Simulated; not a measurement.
Consider GaSb in the zinc blende structure (space group F-43m, No. 216).

```
CELL_PARAMETERS angstrom
      0.00000     3.05573     3.05573
      3.05573     0.00000     3.05573
      3.05573     3.05573     0.00000
ATOMIC_POSITIONS crystal
  Ga 0.00000 0.00000 0.00000
  Sb 0.25000 0.25000 0.25000
```

Cartesian axes are those of the cell as printed.

All numbers come from plane-wave PAW DFT at the PBEsol level (unnamed code 420 eV), scalar-relativistic without spin-orbit coupling.

Base values:

```
Property            Value
---------------  --------
Volume per atom  28.53 Å³
Pressure          0.0 GPa
```

Modification: compressive biaxial strain of 3.00 % in the plane normal to [001], as in epitaxy on a mismatched substrate; the out-of-plane cell vector and the atoms relax.

### Question
What happens to the valley order, valence-band top at Γ, energy relative to the base, volume per atom and pressure?

### Answer
The valley order (the lowest conduction-band minima on the path, energy above the VBM, named in the base's zone) comes out as Γ 0.10 eV; L along [111] 0.26 eV; a point along [010], about 0.9 Å⁻¹ from Γ 0.49 eV; a point along [001], about 0.9 Å⁻¹ from Γ 0.96 eV; the valence-band top at Γ (three highest levels, from the VBM) is 0.00, 0.00, -0.37 eV; the energy increases by 15 meV/atom; the volume per atom drops by 0.965 Å³, from 28.53 Å³ to 27.57 Å³; the pressure (mean of the normal stresses, compression positive) goes from zero to 1.9 GPa.

With Sb present, leaving out spin-orbit coupling can change the band edges. The levels and masses belong to the bands next to the band gap. No phonon test of stability was made. All final runs are without spin polarisation.
